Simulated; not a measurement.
Take PbTiO$_{3}$ in the cubic perovskite structure (space group Pm-3m, No. 221) as the base.

```
CELL_PARAMETERS angstrom
      3.96644     0.00000     0.00000
      0.00000     3.96644     0.00000
      0.00000     0.00000     3.96644
ATOMIC_POSITIONS crystal
  Pb 0.00000 0.00000 0.00000
  Ti 0.50000 0.50000 0.50000
  O  0.00000 0.50000 0.50000
  O  0.50000 0.50000 0.00000
  O  0.50000 0.00000 0.50000
```

Cartesian axes are those of the cell as printed.

Method: PBE, no SOC.

For the base:

| Item | Result |
|---|---|
| Smallest direct gap | 1.66 eV |
| Band gap | 1.66 eV |
| Hole mass | 0.24 mₑ along k, 0.77 mₑ across (at X) |

Now apply this change: the cell is stretched by 2.62 % along x with no lateral relaxation; the atoms relax in the strained cell.

Problem. Predict the new smallest direct gap.

Solution. The smallest direct gap drops by 0.03 eV (1.66 eV → 1.63 eV).

Problem. Predict the new band gap.

Solution. The band gap drops by 0.04 eV (1.66 eV → 1.62 eV).

Problem. Estimate the effect on the hole mass.

Solution. The hole mass goes from 0.24 mₑ along k, 0.77 mₑ across (at X) to 0.84 mₑ along x, 0.69 mₑ along y, 0.24 mₑ along z (at X).

Spin-orbit coupling, missing from the scalar runs, can matter with Pb. Masses are band curvatures over ±0.01 Å⁻¹ around the edge. Along k means along the line from Γ to the band edge. No phonon test of stability was made. The final runs are not spin-polarised. Many cubic perovskites are stable only at high temperature; tilts and polar distortions were not tested. This is not the structure that PbTiO3 has at room temperature and ambient pressure.
